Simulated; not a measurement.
Output of an unnamed-code run (abridged):

```
WARN basis.ecutwfc = 420 eV, the default
WARN dft: RAYON_NUM_THREADS=1 ignored (pool sized by the plan → 1); use --threads N
basis.fft_grid_basis auto: the FFT boxes are laid along the combinations [[1, 0, -1], [0, 1, -1], [0, 0, 1]] of the cell's own vectors, 4.074, 4.074 and 14.695 …
Pseudopotentials: kind: paw
Pseudopotential: Fe, paw, valence charge 16
Pseudopotential: Cu, paw, valence charge 19
Pseudopotential: Sn, paw, valence charge 14
Pseudopotential: Se, paw, valence charge 16
Crystal: 8 atoms, lattice volume = 208.468 Å³
Basis set: ecut = 420 eV, 4069 PW (Γ), FFT grids on a1−a3, a2−a3, a3
Bands: 82, of which v1, the nominal top of the filled ones, is band 66 counted from 1 (65 counted from 0)
Symmetry: 6 space group operations
Space group: R3m (ITA 160), of the structure as read, at distance tolerance 5.9e-5 Å
Magnetic group: BNS 160.65 (UNI 1295), of the structure as read, at distance tolerance 5.9e-5 Å
k-points: 32 of 216 (time reversal used)
PAW frozen core: Fe, regenerated for the run's functional, and the local potential with it
PAW frozen core: Cu, regenerated for the run's functional, and the local potential with it
PAW frozen core: Sn, regenerated for the run's functional, and the local potential with it
PAW frozen core: Se, regenerated for the run's functional, and the local potential with it
Initial density: superposition of atomic densities (chi_scale 0.1, normalization cell, long waves 49 % of neutral atoms (reshape's long-wave potential 1.49 eV rms, cloud 2.52 Å wide))
Starting moments: Σ|m| = 4 μB on 1 of 8 sites
Initial wavefunctions: pseudopotential atomic-orbital guess
Eigensolver: davidson
Functional: x = slater, c = lda
SCF iter   1: F=—  HF=-44951.319893 eV  |F-HF|=—  |Δ(HF+E_count)|=         —  Δρ=2.12e-1 (↑1.71e-1 ↓2.12e-1)  dr2=4.68e2  dr2_m=8.86e0  M=1.188 μB ∫|m|=1.360 μB  β_m=0.30  ethr=3.10e-3  ⟨swp⟩=6.0  Hψ=19721  notcnv=0
Mixer restart at iter 1: flushing history
all-band conjugate gradients solve this SCF's bands
preconditioner: auto → Kerker (q_TF=auto, 2.528 Å⁻¹)
spin=Collinear: Kerker preconditioning applied to the charge; magnetization (m = ρ↑ − ρ↓) channel mixes plain (no charge-response kernel on spin).
SCF iter   2: F=—  HF=-44958.931307 eV  |F-HF|=—  |Δ(HF+E_count)|=    7.61e0  Δρ=8.73e-2 (↑8.73e-2 ↓8.54e-2)  dr2=4.07e1  dr2_m=1.62e-1  M=3.040 μB ∫|m|=3.183 μB  β_m=0.26  ethr=3.10e-3  ⟨swp⟩=3.8  Hψ=17104  notcnv=0  defer=329
   [... lines left out ...]
SCF iter  33: F=—  HF=-44943.894941 eV  |F-HF|=—  |Δ(HF+E_count)|=   5.28e-8  S|Δr|=    0.00e0  Δρ=1.38e-5 (↑3.56e-6 ↓1.38e-5)  dr2=1.66e-6  dr2_m=7.59e-8  M=3.726 μB ∫|m|=3.788 μB  β_m=0.50  ethr=6.80e-10  ⟨swp⟩=1.0  Hψ=4858  notcnv=0  defer=383
SCF iter  34: F=—  HF=-44943.894941 eV  |F-HF|=—  |Δ(HF+E_count)|=   3.11e-8  S|Δr|=    0.00e0  Δρ=1.23e-5 (↑1.02e-5 ↓1.23e-5)  dr2=1.17e-6  dr2_m=6.77e-9  M=3.725 μB ∫|m|=3.787 μB  β_m=0.36  ethr=6.80e-10  ⟨swp⟩=2.0  Hψ=5835  notcnv=0  defer=383
SCF iter  35: F=—  HF=-44943.894941 eV  |F-HF|=—  |Δ(HF+E_count)|=   7.45e-8  S|Δr|=    0.00e0  Δρ=5.77e-6 (↑3.62e-6 ↓5.77e-6)  dr2=1.78e-7  dr2_m=2.37e-8  M=3.726 μB ∫|m|=3.787 μB  β_m=0.40  ethr=6.80e-10  ⟨swp⟩=2.0  Hψ=5805  notcnv=0  defer=383
SCF iter  36: F=-44943.894941 eV  HF=-44943.894941 eV  |F-HF|=3.85e-8  |Δ(HF+E_count)|=   4.21e-9  S|Δr|=    0.00e0  Δρ=2.83e-6 (↑1.49e-6 ↓2.83e-6)  dr2=4.51e-8  dr2_m=5.50e-9  M=3.726 μB ∫|m|=3.787 μB  ethr=7.58e-11  ⟨swp⟩=10.8  Hψ=22443  notcnv=0
SCF 1 converged in 36 iterations: F = -44943.894941 eV  dr2 = 4.51e-8
Stability not checked (fill_not_monotonic)
SCF converged after 36 iterations
Magnetization: 3.7256 μB (67.8628 up, 64.1372 down)
Absolute magnetization: 3.7839 μB (∫|ρ↑−ρ↓|, with the PAW one-centre terms)
Spin contamination: 0.2649 ħ² per cell (⟨S²⟩ above its minimum at these occupations)
Per-site moments (μB) at R_I (Å): [(3.0247543558888768, 0.9768391874999987), (0.04246353666434582, 1.008251475), (-0.008305158965399444, 1.000742191742496), (0.0037577810081468447, 1.1722980432639825), (-0.0021606480917098886, 1.000742191742496), [...]
Free energy (F): -44943.894941 eV
Harris-Foulkes:  -44943.894941 eV  (|F-HF|=3.85e-8)
Internal energy: -44943.895101 eV  (E = F + TS)
E sigma→0 (E₀):  -44943.894981 eV
Entropy (-TS):   0.000161 eV (0.020 meV/atom)
Fermi energy:    6.487300 eV
--- Per-component energies (eV) ---
  E_band       = -3262.949570
  E_kinetic    = 1448.880476
  E_local      = -32861.590852  (includes V_loc(G=0)·N_el)
  E_nonlocal   = 843.313871
  E_hartree    = 15489.733793
  E_xc         = -700.619202
  E_vxc        = -749.256961  (∫ρ·V_xc dr)
  E_paw        = -17227.318032  (= ΣΔE_a)
  E_vpaw       = -2923.783009  (= ΣTr[D̂ρ^β])
  E_aug_tail   = -0.000192  (compensation charges beyond the density's cutoff)
  E_ewald      = -11946.890152
  E_core_change = 10.595189  (= ΣΔE_core)
  E_smearing   = 0.000161  (= −TS)
  E_closure    = 0.000000  (closes the sum)
  Σ components = -44943.894941   (vs F -44943.894941, Δ=0.00e0)
--- Forces (eV/Å), atoms counted from 1 ---
  atom   1  Fe    -0.00000000     0.00000000    -0.33279600
  atom   2  Cu    -0.00000000     0.00000000    -0.10701977
  atom   3  Cu     0.00000000     0.00000000     0.06502993
  atom   4  Sn     0.00000000    -0.00000000     0.72770790
  atom   5  Se     0.00000000    -0.00000000     0.13344814
  atom   6  Se    -0.00000000     0.00000000    -0.26332823
   [... lines left out ...]
--- Stress (GPa, compression-positive) ---
       -7.992342       0.000000      -0.000000
        0.000000      -7.992342       0.000000
       -0.000000       0.000000      -7.128978
  P = ⅓ Tr σ = -7.7046 GPa (-77.046 kbar)
  The stress holds the Pulay correction. Without it, at fixed plane waves, as pw.x and ABINIT print it: P = -7.7348 GPa
--- Band table (eV; the first three rows and the last of 64) ---
  k-point 0 ↑: bands = ["-104.6749", "-104.6420", "-81.8383", "-62.4999", "-62.4999", "-62.4965", "-62.4890", "-62.4890", "-62.4235", "-48.3235", "-48.2368", "-48.2368", "-41.4801", "-41.4708", "-41.4708", "-41.4456", "-41.4456", "-41.1211", [...]
  k-point 1 ↑: bands = ["-104.6749", "-104.6420", "-81.8383", "-62.4999", "-62.4999", "-62.4965", "-62.4890", "-62.4890", "-62.4235", "-48.3235", "-48.2369", "-48.2368", "-41.4801", "-41.4708", "-41.4708", "-41.4456", "-41.4456", "-41.1210", [...]
  k-point 2 ↑: bands = ["-104.6749", "-104.6420", "-81.8383", "-62.5000", "-62.4999", "-62.4965", "-62.4891", "-62.4890", "-62.4235", "-48.3235", "-48.2372", "-48.2369", "-41.4801", "-41.4708", "-41.4708", "-41.4456", "-41.4455", "-41.1210", [...]
  k-point 31 ↓: bands = ["-104.6526", "-104.6412", "-78.4747", "-62.5008", "-62.5008", "-62.4746", "-62.4608", "-62.4608", "-62.4306", "-45.0520", "-44.9708", "-44.9708", "-41.4811", "-41.4712", "-41.4712", "-41.4446", "-41.4446", "-41.1085", [...]
```

The structure:

```xyz
8
Lattice="2.0369 1.1760 14.5051 -2.0369 1.1760 14.5051 0.0000 -2.3520 14.5051" Properties=species:S:1:pos:R:3 pbc="T T T"
Fe     0.0000     0.0000    32.0842
Cu     0.0000     0.0000    43.4734
Cu     0.0000     0.0000    11.4242
Sn     0.0000     0.0000    21.7770
Se     0.0000     0.0000    41.0291
Se     0.0000     0.0000     8.8672
Se     0.0000     0.0000    18.3271
Se     0.0000     0.0000    29.7161
```
Moments meant for the start (each program seeds them in its own way; μB, in the order of the atoms Fe Cu Cu Sn Se Se Se Se): 4.0 0.0 0.0 0.0 0.0 0.0 0.0 0.0.

Question: Write an input that gives this output.

Answer: Other spellings and defaults could give the same log, and not every line can be read from it. The input that was run (DFT, LDA (PW92), plane waves, PAW files made with PBE):

Unnamed-code input:
```yaml
crystal:
  lattice:
    - [2.036875, 1.175990, 14.505052]
    - [-2.036875, 1.175990, 14.505052]
    - [0.000000, -2.351980, 14.505052]
  atoms:
    - { symbol: Fe, position_ang: [0.000000, 0.000000, 32.084160], spin: 4.0 }
    - { symbol: Cu, position_ang: [-0.000000, -0.000000, 43.473381] }
    - { symbol: Cu, position_ang: [-0.000000, -0.000000, 11.424164] }
    - { symbol: Sn, position_ang: [0.000000, -0.000000, 21.777029] }
    - { symbol: Se, position_ang: [0.000000, 0.000000, 41.029135] }
    - { symbol: Se, position_ang: [0.000000, 0.000000, 8.867214] }
    - { symbol: Se, position_ang: [-0.000000, -0.000000, 18.327148] }
    - { symbol: Se, position_ang: [-0.000000, -0.000000, 29.716065] }
kpoints:
  mp_grid: { grid: [6, 6, 6] }
hamiltonian:
  xc: lda
  pseudopotentials: { paw: { folder: ./paw }, kind: paw }
magnetization:
  spin_polarized: true
scf:
  occupations: { method: methfessel_paxton, width: 0.272 eV }
output:
  forces: true
  eigenvalues: true
  stress: true
```

The starting cell comes from a database of computed structures (which also holds hypothetical and non-ambient phases and stackings), without a prior relaxation at this level. Its lattice was rescaled by a random factor within 2.5 % of one. With one magnetic atom in the cell only a parallel order is possible. Even so, the run converged on a higher electronic state: in the iterations left out, the energy held near -44944.007 eV before it moved up to the -44943.895 eV printed here. The energy, moments, forces and stress above belong to that higher state, not to the ground state. With a pressure of about -8 GPa the cell is away from its equilibrium volume at this level. The unnamed code's pressure includes its estimate of the finite-basis (Pulay) stress.

The unnamed code is a program for electronic structure.
